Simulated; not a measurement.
## Worked example: self-consistent single point of Cu2WSe4 (Fmm2, 7 atoms in the cell) in the unnamed code

Level of theory: PBEsol, default PAW files made with PBE (plane waves; the unnamed code).

The input file:

Unnamed-code input:
```yaml
# Cu2WSe4
crystal:
  lattice:
    - [-2.76615500, 2.76615500, 5.57873100]
    - [2.76615500, -2.76615500, 5.57873100]
    - [2.76615500, 2.76615500, -5.57873100]
  atoms:
    - { symbol: Cu, position: [0.00000000, 0.50000000, 0.50000000] }
    - { symbol: Cu, position: [0.50000000, 0.00000000, 0.50000000] }
    - { symbol: W, position: [0.00448100, 0.00448100, 0.00000000] }
    - { symbol: Se, position: [0.88287000, 0.36733000, 0.00000000] }
    - { symbol: Se, position: [0.63267000, 0.63267000, 0.51554000] }
    - { symbol: Se, position: [0.36733000, 0.88287000, 0.00000000] }
    - { symbol: Se, position: [0.11713000, 0.11713000, 0.48446000] }
basis:
  ecutwfc: 420.0
kpoints:
  mp_grid: { grid: [3, 3, 3] }
hamiltonian:
  xc: pbesol
  pseudopotentials: { kind: paw }
scf:
  occupations: { method: fermi_dirac, width: 0.05 }
output:
  forces: true
  eigenvalues: true
  stress: true
```

Output (repeated stretches shortened):

```
WARN dft: RAYON_NUM_THREADS=1 ignored (pool sized by the plan → 1); use --threads N
Pseudopotentials: kind: paw
Pseudopotential: Cu, paw, valence charge 19
Pseudopotential: W, paw, valence charge 14
Pseudopotential: Se, paw, valence charge 16
Crystal: 7 atoms, lattice volume = 170.745 Å³
Basis set: ecut = 420 eV, 3395 PW (Γ), exchange–correlation on 96×96×96 points (8 copies of the dense FFT grid, shifted against one another)
Bands: 70, of which v1, the nominal top of the filled ones, is band 58 counted from 1 (57 counted from 0)
Symmetry: 4 space group operations
Space group: Fmm2 (ITA 42), of the structure as read, at distance tolerance 5.5e-5 Å
k-points: 8 of 27 (time reversal used)
PAW frozen core: Cu, regenerated for the run's functional, and the local potential with it
PAW frozen core: W, regenerated for the run's functional, and the local potential with it
PAW frozen core: Se, regenerated for the run's functional, and the local potential with it
Initial density: superposition of atomic densities (neutral atoms: chi_scale 0, normalization atom), corrected by the library's trained network
Initial wavefunctions: pseudopotential atomic-orbital guess
Eigensolver: davidson
Functional: x = pbesol(κ = 0.804, μ = 0.12345679012345678), c = pbesol(β = 0.046)
SCF iter   1: F=—  HF=-45132.880006 eV  |F-HF|=—  |Δ(HF+E_count)|=         —  Δρ=9.45e-3  dr2=1.26e-1  ethr=1.77e-3  ⟨swp⟩=6.0  Hψ=2022  notcnv=0
all-band conjugate gradients solve this SCF's bands
preconditioner: auto → Resta (q_TF=auto, 2.558 Å⁻¹)
SCF iter   2: F=—  HF=-45132.892571 eV  |F-HF|=—  |Δ(HF+E_count)|=   1.26e-2  Δρ=1.12e-2  dr2=1.65e-1  ethr=1.08e-4  ⟨swp⟩=2.1  Hψ=1171  notcnv=0  defer=38
SCF iter   3: F=—  HF=-45132.863550 eV  |F-HF|=—  |Δ(HF+E_count)|=   2.90e-2  Δρ=2.02e-3  dr2=5.06e-3  ethr=1.08e-4  ⟨swp⟩=2.0  Hψ=737  notcnv=0  defer=38
SCF iter   4: F=—  HF=-45132.863368 eV  |F-HF|=—  |Δ(HF+E_count)|=   1.81e-4  Δρ=6.08e-4  dr2=1.06e-3  ethr=4.36e-6  ⟨swp⟩=2.0  Hψ=722  notcnv=0  defer=38
SCF iter   5: F=—  HF=-45132.863467 eV  |F-HF|=—  |Δ(HF+E_count)|=   9.89e-5  Δρ=2.10e-4  dr2=1.03e-4  ethr=9.18e-7  ⟨swp⟩=2.0  Hψ=726  notcnv=0  defer=38
SCF iter   6: F=—  HF=-45132.863527 eV  |F-HF|=—  |Δ(HF+E_count)|=   5.99e-5  Δρ=1.15e-4  dr2=2.05e-5  ethr=8.91e-8  ⟨swp⟩=2.0  Hψ=705  notcnv=0  defer=38
SCF iter   7: F=—  HF=-45132.863461 eV  |F-HF|=—  |Δ(HF+E_count)|=   6.56e-5  Δρ=2.63e-5  dr2=1.11e-6  ethr=1.77e-8  ⟨swp⟩=2.0  Hψ=730  notcnv=0  defer=38
SCF iter   8: F=—  HF=-45132.863463 eV  |F-HF|=—  |Δ(HF+E_count)|=   1.11e-6  Δρ=1.38e-5  dr2=3.57e-7  ethr=9.59e-10  ⟨swp⟩=2.0  Hψ=831  notcnv=0  defer=38
SCF iter   9: F=-45132.863463 eV  HF=-45132.863463 eV  |F-HF|=1.77e-8  |Δ(HF+E_count)|=   5.18e-8  Δρ=3.14e-6  dr2=1.95e-8  ethr=8.62e-11  ⟨swp⟩=7.6  Hψ=2473  notcnv=0
SCF 1 converged in 9 iterations: F = -45132.863463 eV  dr2 = 1.95e-8
SCF converged after 9 iterations
Free energy (F): -45132.863463 eV
Harris-Foulkes:  -45132.863463 eV  (|F-HF|=1.77e-8)
Internal energy: -45132.863462 eV  (E = F + TS)
E sigma→0 (E₀):  -45132.863463 eV
Entropy (-TS):   -0.000000 eV (-0.000 meV/atom)
Fermi energy:    8.293854 eV
--- Per-component energies (eV) ---
  E_band       = -2886.688059
  E_kinetic    = 1522.181684
  E_local      = -24725.435027  (includes V_loc(G=0)·N_el)
  E_nonlocal   = -1575.694423
  E_hartree    = 11457.048171
  E_xc         = -853.351685
  E_vxc        = -857.400963  (∫ρ·V_xc dr)
  E_paw        = -19165.594105  (= ΣΔE_a)
  E_vpaw       = -164.448894  (= ΣTr[D̂ρ^β])
  E_aug_tail   = -0.001901  (compensation charges beyond the density's cutoff)
  E_ewald      = -11796.684175
  E_core_change = 4.667998  (= ΣΔE_core)
  E_smearing   = -0.000000  (= −TS)
  E_closure    = -0.000000  (closes the sum)
  Σ components = -45132.863463   (vs F -45132.863463, Δ=0.00e0)
--- Forces (eV/Å), atoms counted from 1 ---
  atom   1  Cu    -0.00000000     0.00000000    -0.06400627
  atom   2  Cu    -0.00000000     0.00000000    -0.06400627
  atom   3  W     -0.00000000    -0.00000000    -1.20019875
  atom   4  Se     0.37515153    -0.37515153     0.51759791
  atom   5  Se     0.07971946     0.07971946     0.14653554
  atom   6  Se    -0.37515153     0.37515153     0.51759791
  atom   7  Se    -0.07971946    -0.07971946     0.14653554
  max |Σ_I F_I| component: 5.56e-5 eV/Å
--- Stress (GPa, compression-positive) ---
       -0.194899      -1.000833       0.000000
       -1.000833      -0.194899      -0.000000
        0.000000      -0.000000       0.356843
  P = ⅓ Tr σ = -0.0110 GPa (-0.110 kbar)
  The stress holds the Pulay correction. Without it, at fixed plane waves, as pw.x and ABINIT print it: P = -0.0417 GPa
--- Band table (eV; the first three rows and the last of 8) ---
  k-point 0: bands = ["-104.2473", "-104.2473", "-66.5489", "-61.8529", "-61.8528", "-61.7679", "-61.7679", "-61.7206", "-61.7206", "-39.7146", "-39.7129", "-39.7039", "-39.7039", "-39.6809", "-39.6807", "-39.6693", "-39.6689", "-39.6599", [...]
  k-point 1: bands = ["-104.2473", "-104.2473", "-66.5489", "-61.8528", "-61.8528", "-61.7679", "-61.7679", "-61.7206", "-61.7205", "-39.7148", "-39.7126", "-39.7040", "-39.7038", "-39.6809", "-39.6808", "-39.6694", "-39.6688", "-39.6599", [...]
  k-point 2: bands = ["-104.2473", "-104.2473", "-66.5489", "-61.8528", "-61.8528", "-61.7679", "-61.7679", "-61.7206", "-61.7206", "-39.7147", "-39.7127", "-39.7040", "-39.7038", "-39.6809", "-39.6808", "-39.6694", "-39.6688", "-39.6598", [...]
  k-point 7: bands = ["-104.2473", "-104.2473", "-66.5489", "-61.8528", "-61.8528", "-61.7679", "-61.7679", "-61.7206", "-61.7206", "-39.7147", "-39.7127", "-39.7040", "-39.7038", "-39.6809", "-39.6808", "-39.6693", "-39.6688", "-39.6598", [...]
```

The run converged in 9 iterations.

The starting cell comes from a database of computed structures (which also holds hypothetical and non-ambient phases and stackings), without a prior relaxation at this level. Its lattice was rescaled by up to half a per cent. One atom was moved a little off its site on purpose. Spin-orbit coupling is off. Forces in this geometry exceed 1 eV/Å. The unnamed code's pressure includes its estimate of the finite-basis (Pulay) stress.
